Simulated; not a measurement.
Band structure of PdIn (P1, 2 atoms in the cell).

```
CELL_PARAMETERS angstrom
      3.25000     0.00000     0.00000
      0.00000     3.25000     0.00000
      0.00000     0.00000     3.25000
ATOMIC_POSITIONS crystal
  In 0.50130 0.49836 0.49347
  Pd 0.99870 0.00164 0.00653
```

Method of the run: PBE, PAW files (plane waves).

Settings: kpoints.mp_grid.grid = 8 8 8; hamiltonian.xc = pbe; hamiltonian.pseudopotentials = {kind: paw} (the program's default PAW files); scf.occupations.method = gaussian; scf.occupations.width = 0.01 Ry; kpoints.band_path.npoints = 8.

The starting cell has typed, rounded lattice constants, without a prior relaxation at this level. Its atoms were displaced at random from the sites of space group no. 221. Spin polarisation is off.

Levels in eV from the Fermi level, bands 12 to 19:
```
point     12     13     14     15     16    17    18     19
-----  -----  -----  -----  -----  -----  ----  ----  -----
Γ      -3.84  -2.25  -2.25  -2.25   4.34  4.34  4.35   9.78
X      -3.83  -3.27  -3.26  -2.32  -1.05  9.69  9.81  10.12
M      -2.68  -2.68  -2.31  -2.31  -1.66  1.63  2.62   9.71
R      -4.92  -1.61  -1.61   0.10   3.87  3.87  3.90   4.56
```

Bands cross the Fermi level along this path, so the cell is metallic at this level.

Keys are those of the program.
